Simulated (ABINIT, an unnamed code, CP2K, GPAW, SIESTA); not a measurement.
## BaS3 (P-42_1m, 8 atoms in the cell) computed with different codes at matched settings

Self-consistent single point.

```xyz
8
Lattice="7.0966 0.0000 0.0000 0.0000 7.0966 0.0000 0.0000 0.0000 4.3037" Properties=species:S:1:pos:R:3 pbc="T T T"
Ba     3.5483     3.5483     0.0000
Ba     0.0000     0.0000     0.0000
S      4.8106     5.8342     2.0451
S      5.8342     2.2859     2.2586
S      2.2859     1.2623     2.0451
S      1.2623     4.8106     2.2586
S      3.5483     0.0000     0.9103
S      0.0000     3.5483     3.3934
```

Shared settings, as the unnamed code writes them: kpoints.mp_grid.grid = 3 3 5; scf.occupations.method = fixed. Potentials and cutoffs stand in the table.

| code | model | pressure (GPa) | largest force (eV/Å) | gap on the mesh (eV) | cutoff |
|---|---|---|---|---|---|
| SIESTA | LDA PW92, numerical atomic orbitals DZP, PseudoDojo LDA standard norm-conserving potentials (rewritten from UPF to PSML) | -5.34 | 0.233 | 1.798 | grid 400 Ry |
| ABINIT | LDA (PW92), norm-conserving pseudopotentials (PseudoDojo nc-sr-04 LDA standard) | -6.07 | 0.451 | 1.243 | 28 Ha |
| CP2K | LDA (Pade form), GPW, DZVP-MOLOPT-SR-GTH basis, GTH-PADE potentials (GTH_POTENTIALS) | -5.57 | 0.466 | 1.202 | grid 500 Ry |
| GPAW | LDA (Perdew-Wang 92), GPAW PAW datasets LDA (gpaw-data 1.0.1) | -5.75 | 0.417 | 1.215 | 550 eV |
| unnamed code | LDA (PW92), PAW files made with PBE | -6.05 | 0.442 | 1.248 | 420 eV |

Size of the force on each atom (eV/Å): Sizes of forces hide their directions.

| code | Ba1 | Ba2 | S3 | S4 | S5 | S6 | S7 | S8 |
|---|---|---|---|---|---|---|---|---|
| SIESTA | 0.000 | 0.000 | 0.233 | 0.233 | 0.233 | 0.233 | 0.055 | 0.055 |
| ABINIT | 0.000 | 0.000 | 0.355 | 0.355 | 0.355 | 0.355 | 0.451 | 0.451 |
| CP2K | 0.000 | 0.000 | 0.327 | 0.327 | 0.327 | 0.327 | 0.466 | 0.466 |
| GPAW | 0.000 | 0.000 | 0.320 | 0.320 | 0.320 | 0.320 | 0.417 | 0.417 |
| unnamed code | 0.000 | 0.000 | 0.344 | 0.344 | 0.344 | 0.344 | 0.442 | 0.442 |

Gaps are read on the mesh.

The spread over the programs that give each value: pressure within 0.73 GPa; largest force within 0.233 eV/Å; gap on the mesh within 0.596 eV.

SIESTA and CP2K use small atom-centred bases, whose incompleteness enters pressures, forces and empty levels differently from a plane-wave cutoff. The unnamed code's pressure is given at a fixed set of plane waves, as the other plane-wave codes print theirs; with its correction for the finite basis it is -6.02 GPa. In the gap, SIESTA (by 0.555) lies more than 0.12 eV from the median of the plane-wave programs. In the force vectors, SIESTA (by 0.531) lies more than 0.08 eV/Å from the median of the plane-wave programs.

The starting cell comes from a database of computed structures (which also holds hypothetical and non-ambient phases and stackings), without a prior relaxation at this level. Its lattice was rescaled by a random factor within 2.5 % of one.

Keys are those of the unnamed code.
